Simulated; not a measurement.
# ZnInGaO4 under a change: biaxial strain −4.77 %, plane normal [001], relaxed out of plane

The parent structure is an ordered model of ZnInGaO₄ (space group R3m, No. 160): Ga and Zn fill separate layers here, while in the real crystal they share their sites at random.

```
ZnInGaO4
1.0
    1.65551     0.95581     8.58742
   -1.65551     0.95581     8.58742
    0.00000    -1.91161     8.58742
In Ga Zn O
1 1 1 4
Direct
  0.99693   0.99693   0.99693
  0.21290   0.21290   0.21290
  0.78126   0.78126   0.78126
  0.13652   0.13652   0.13652
  0.87896   0.87896   0.87896
  0.28862   0.28862   0.28862
  0.70480   0.70480   0.70480
```

Cartesian axes are those of the cell as printed.

Modification: biaxial strain −4.77 %, plane normal [001], relaxed out of plane (Cartesian); in-plane vectors clamped, the third vector and the atoms free.

Calculations: r2SCAN/PAW, no spin-orbit coupling, earlier PAW set. Γ-centred 12×12×12 mesh, Fermi–Dirac width 0.05 eV.

| quantity | base | changed | shift |
|---|---|---|---|
| volume per atom | 11.65 Å³ | 11.03 Å³ | -0.62 Å³ |
| space group | R3m (No. 160) | R3m (No. 160) | – |
| energy relative to the base (free energy F) | 0 meV/atom | +56 meV/atom | +56 meV/atom |
| pressure (mean of the normal stresses, compression positive) | 0.00 GPa | 11.83 GPa | +11.83 GPa |
| band gap | 1.77 eV | 1.80 eV | +0.03 eV |
| gap character | direct at Γ | direct at Γ | – |
| width of the top valence band | 0.55 eV | 1.12 eV | +0.564 eV |
| electron mass | 0.22 mₑ (at Γ) | 0.23 mₑ out of plane, 0.24 mₑ in plane (at Γ) | – |
| valence-band top at Γ (three highest levels, from the VBM) | 0.00, 0.00, -0.60 eV | 0.00, 0.00, -0.79 eV | – |
| out-of-plane strain | – | +4.40 % | – |
| ratio −ε⊥/ε∥ | – | 0.92 | – |
| mean in-plane stress (compression positive) | – | +17.7 GPa | – |

Effective masses come from finite differences of ±0.01 Å⁻¹. Whether these cells are dynamically stable was not tested.
